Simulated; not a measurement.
**BaS3: biaxial strain −0.98 %, plane normal [001], relaxed out of plane**

Start from BaS₃ (space group P-42_1m, No. 113; a = 6.924 Å, c = 4.204 Å). Axes: x, y, z lie along a, b, c of the conventional cell.

One thing is altered: compressive biaxial strain of 0.98 % in the plane normal to [001], as in epitaxy on a mismatched substrate; the out-of-plane cell vector and the atoms relax.

Computed with r2SCAN/PAW, no SOC. Γ-centred 5×5×8 mesh, Fermi–Dirac width 0.05 eV.

* **Volume per atom**: 24.86 Å³ (base 25.19 Å³)
* **Space group**: P-42_1m (No. 113) (base P-42_1m (No. 113))
* **Shortest interatomic distance**: 2.075 Å (base 2.078 Å)
* **Band gap**: 1.80 eV (base 1.77 eV)
* **Gap character**: indirect, Γ → Γ–Z (17 % along) (base indirect, Γ → Γ–Z (17 % along))
* **Width of the top valence band**: 0.84 eV (base 0.80 eV)
* **Valence-band top at Γ (three highest levels, from the VBM)**: 0.00, 0.00, -1.29 eV (base 0.00, 0.00, -1.36 eV)
* **Out-of-plane strain**: +0.66 %
* **Ratio −ε⊥/ε∥**: 0.67
* **Mean in-plane stress (compression positive)**: +0.9 GPa

Final structure (turned so that z lies along the plane normal):

```xyz
8
Lattice="6.8560 0.0000 0.0000 0.0000 6.8560 0.0000 0.0000 0.0000 4.2317" Properties=species:S:1:pos:R:3 pbc="T T T"
Ba     3.4280     3.4280     0.0000
Ba     0.0000     0.0000     0.0000
S      4.6628     5.6212     2.0035
S      5.6212     2.1932     2.2283
S      2.1932     1.2348     2.0035
S      1.2348     4.6628     2.2283
S      3.4280     0.0000     0.8830
S      0.0000     3.4280     3.3488
```

Cost of the whole job for the changed cell (relaxation, final SCF and bands): roughly 3 core-minutes.

Whether these cells are dynamically stable was not tested.
